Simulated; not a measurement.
A bare Au wire along [110], 9 atoms a period, off equilibrium:

```yaml
crystal:
  lattice:
    - [17.00000, 0.00000, 0.00000]
    - [0.00000, 19.50000, 0.00000]
    - [0.00000, 0.00000, 2.94156]
  atoms:
    - { symbol: Au, position: [0.32697, 0.50000, 0.00000] }
    - { symbol: Au, position: [0.41348, 0.39333, 0.50000] }
    - { symbol: Au, position: [0.41348, 0.60667, 0.50000] }
    - { symbol: Au, position: [0.50000, 0.28667, 0.00000] }
    - { symbol: Au, position: [0.50000, 0.50000, 0.00000] }
    - { symbol: Au, position: [0.50000, 0.71333, 0.00000] }
    - { symbol: Au, position: [0.58652, 0.39333, 0.50000] }
    - { symbol: Au, position: [0.58652, 0.60667, 0.50000] }
    - { symbol: Au, position: [0.67303, 0.50000, 0.00000] }
```

Level of theory: PBE (plane waves to 420 eV, PAW). Mesh 1×1×22. No spin polarisation. One-dimensional cell, images about 11 Å apart. An idealised model, cut from the bulk lattice. Values not marked SOC lack spin–orbit coupling. Fermi–Dirac width 0.05 eV.

Question: What forces act on the atoms (eV/Å, in the order given)?

Answer: 
| atom | Fx | Fy | Fz |
|---|---|---|---|
| Au1 | 0.656 | 0.000 | 0.000 |
| Au2 | -0.088 | 0.029 | 0.000 |
| Au3 | -0.088 | -0.029 | 0.000 |
| Au4 | 0.000 | 0.718 | 0.000 |
| Au5 | 0.000 | 0.000 | 0.000 |
| Au6 | 0.000 | -0.718 | 0.000 |
| Au7 | 0.088 | 0.029 | 0.000 |
| Au8 | 0.088 | -0.029 | 0.000 |
| Au9 | -0.656 | 0.000 | 0.000 |
